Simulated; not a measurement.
# By hand: surface energy of the Cu(100) slab, the mean of its two faces

Subject: the surface energy of the Cu(100) slab, the mean of its two faces. Reaction: 4 Cu (fcc) → cell A.

A: a slab of Cu (fcc, Fm-3m) cut along (100), 4 atoms, square cell of 2.57 Å (6.6 Å²), symmetry P4/nmm, 5.3 Å thick under 16 Å of vacuum, in-plane vectors held at the crystal's; planes from bottom to top: Cu × 4; all atoms within 0.5 Å of the crystal's sites, so no reconstruction; spin state with PBE: run without spin.

Setting: static, neutral cells (PAW) whose structures rest at the PBE level. The program runs with its PAW set soft_1. A dispersion term (D3(BJ), or D4 for r2SCAN) was computed beside these levels and is taken off wherever the name lacks it.

Total energies of the cells in eV, at zero smearing width. They compare only within one column; the weights balance every element.

```json
[
 {"cell": "A: Cu(100) slab", "atoms": "4", "weight": "+1", "PBE": "-26499.50098"},
 {"cell": "Cu (fcc)", "atoms": "1", "weight": "−4", "PBE": "-6625.18377"}
]
```

PBE: (-26499.50098) − 4 × (-6625.18377) = 1.2341 eV; dividing by 2 × 6.585 Å² and converting at 16.022 J/m² per eV/Å² gives 1.50 J/m².
